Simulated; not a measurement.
# Effect of x(Y) = 0.25, 4 atoms, Fm-3m on Nb

Take Nb in the bcc (W type) structure (space group Im-3m, No. 229; a = 3.310 Å) as the base.

The other end (x = 1) is Y in the bcc (W type) structure (space group Im-3m, No. 229; a hypothetical phase, not in the database extracts checked): 33.00 Å³/atom, gap zero; this end may not be an ambient phase.

Modification: Y replaces 25.0 % of the Nb, ordered in a cell of 4 atoms (starting symmetry Fm-3m) and fully relaxed.

Computed with PBE (plane waves to 420 eV, PAW, no spin-orbit coupling), earlier PAW set. Settings: 12×12×12 k-points, 0.05 eV Fermi–Dirac smearing, for the changed cell.

| quantity | base | changed | shift |
|---|---|---|---|
| volume per atom | 18.13 Å³ | 20.32 Å³ | +2.196 Å³ |
| density | 8.51 g/cm³ | 7.51 g/cm³ | -1.00 g/cm³ |
| band gap | zero | zero | – |
| mixing energy (to 0.01 eV only: unlike meshes or grids) (against an end that may be hypothetical) | – | +0.32 eV/atom | – |
| deviation of the volume from the linear (Vegard-type) interpolation | – | -7.0 % | – |

Each cell is one ordered arrangement of few atoms, which overstates ordering effects compared with a random alloy. Whether these cells are dynamically stable was not tested. All final runs are without spin polarisation. YNb3 and Y have a high density of states at the Fermi level and may be magnetic at this level.

The program is a quantum-chemistry and plane-wave code.
